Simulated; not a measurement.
## BiOF (space group P4/nmm, No. 129)

BiOF is taken in the tetragonal space group P4/nmm, origin choice 1 (No. 129), Pearson symbol tP6. Cell: a = 3.9701 Å, b = 3.9701 Å, c = 5.7444 Å, α = 90.00°, β = 90.00°, γ = 90.00°. Bi on 2c has 4 O at 2.342 Å and 4 F at 2.569 Å. O on 2b sees 4 Bi at 2.342 Å (tetrahedral). F on 2a sees 4 Bi at 2.569 Å (tetrahedral). (Neighbours: up to the widest gap in distance over summed covalent radii, below 1.35, at either atom; cation-cation and far metal-metal contacts left out.)

Calculations: PBEsol (PAW, no SOC). k-mesh 8×8×6 (Γ-centred); smearing 0.05 eV (Fermi–Dirac).

- Volume per atom: 15.09 Å³
- Density: 8.95 g/cm³
- Band gap: 2.55 eV, indirect, Z–R (90 % along) → Z
- Electron mass: 1.1 mₑ along k, 0.35 mₑ across
- Total energy: -4534.486 eV/atom (σ→0; compares only within this code and set-up)

Spin-orbit coupling, missing from the scalar runs, can matter with Bi. Effective masses come from finite differences of ±0.01 Å⁻¹. Along k means along the line from Γ to the band edge. No phonon test of stability was made. The base started in Pmn2_1 and relaxed to P4/nmm at this level.
